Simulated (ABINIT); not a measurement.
Input and output of a self-consistent single point for LaAlO3 (Pm-3m, 5 atoms in the cell) (ABINIT).

Level of theory: PBE, PAW (JTH v2.0 PBE PAW) (plane waves; ABINIT 10.0.3).

```
CELL_PARAMETERS angstrom
      3.86618     0.00000     0.00000
      0.00000     3.86618     0.00000
      0.00000     0.00000     3.86618
ATOMIC_POSITIONS crystal
  La 0.50000 0.50000 0.50000
  Al 0.00000 0.00000 0.00000
  O  0.00000 0.50000 0.00000
  O  0.50000 0.00000 0.00000
  O  0.00000 0.00000 0.50000
```

Reference input (self-consistent single point, DFT, PBE, plane waves, PAW (JTH v2.0 PBE PAW)): pseudos = [La.GGA_PBE-JTH.xml, Al.GGA_PBE-JTH.xml, O.GGA_PBE-JTH.xml]; ecut = 26 Ha; pawecutdg = 52 Ha; pawxcdev = 0; occopt = 1; ngkpt = 6 6 6; nshiftk = 1; shiftk = 0 0 0; potentials = JTH v2.0 PBE PAW; nband = 18; kptopt = 1; nstep = 60. This run's input differs from it in these lines:

```diff
@@ -18,4 +18,4 @@
          0.0000000000    0.0000000000    0.5000000000
-ecut 26
-pawecutdg 52
+ecut 23
+pawecutdg 46
 pawxcdev 0
```

Output (repeated stretches shortened):

```
--- !BeginCycle
solver: {iscf: 17, nstep: 60, nline: 4, wfoptalg: 10, }
tolerances: {tolvrs: 1.00E-10, }
...

     iter   Etot(hartree)      deltaE(h)  residm     nres2
 ETOT  1  -82.548475989755    -8.255E+01 5.807E-01 2.346E+01
 ETOT  2  -82.940041433840    -3.916E-01 4.507E-02 4.465E+00
 ETOT  3  -82.926965701860     1.308E-02 1.445E-02 8.647E-01
 ETOT  4  -82.926106001923     8.597E-04 1.011E-02 3.014E-02
 ETOT  5  -82.926205965299    -9.996E-05 7.928E-04 1.740E-02
   [... 5 lines left out ...]
 ETOT 11  -82.926165590558     1.437E-10 4.632E-05 4.856E-08
 ETOT 12  -82.926165590446     1.124E-10 2.468E-05 6.678E-09
 ETOT 13  -82.926165590427     1.901E-11 3.834E-05 6.110E-10
 ETOT 14  -82.926165590427    -3.126E-13 1.676E-05 8.745E-12
 At SCF step   14       nres2   =  8.75E-12 < tolvrs=  1.00E-10 =>converged.

 Cartesian components of stress tensor (hartree/bohr^3)
  sigma(1 1)=  2.40357303E-04  sigma(3 2)=  0.00000000E+00
  sigma(2 2)=  2.40357303E-04  sigma(3 1)=  0.00000000E+00
  sigma(3 3)=  2.40357303E-04  sigma(2 1)=  0.00000000E+00

 ----iterations are completed or convergence reached----

 reduced coordinates (array xred) for    5 atoms
       0.500000000000      0.500000000000      0.500000000000
       0.000000000000      0.000000000000      0.000000000000
       0.000000000000      0.500000000000      0.000000000000
       0.500000000000      0.000000000000      0.000000000000
       0.000000000000      0.000000000000      0.500000000000
 cartesian forces (eV/Angstrom) at end:
    1     -0.00000000000000    -0.00000000000000    -0.00000000000000
   [... lines left out ...]
 Fermi (or HOMO) energy (hartree) =   0.20456   Average Vxc (hartree)=  -0.42563
 Fermi (or HOMO) energy (eV) =   5.56626   Average Vxc (eV)= -11.58191
   [... lines left out ...]
local_psp           : -4.65635826209904E+01
total_energy        : -8.29261665872854E+01
total_energy_eV     : -2.25653575104493E+03
...

-Cartesian components of stress tensor (GPa)         [Pressure= -7.0716E+00 GPa]
- sigma(1 1)=  7.07155482E+00  sigma(3 2)=  0.00000000E+00
- sigma(2 2)=  7.07155482E+00  sigma(3 1)=  0.00000000E+00
- sigma(3 3)=  7.07155482E+00  sigma(2 1)=  0.00000000E+00

 Calculation completed.
```

The run converged in 14 iterations. Against the reference run the free energy rises by 4.8 meV/atom, the pressure goes from -7.42 to -7.07 GPa and the gap on the mesh stays at 3.403 eV.

The starting cell comes from a database of computed structures (which also holds hypothetical and non-ambient phases and stackings), without a prior relaxation at this level. Its lattice was rescaled by a random factor within 2.5 % of one.

Cost on one core of a shared machine: roughly 50 s.
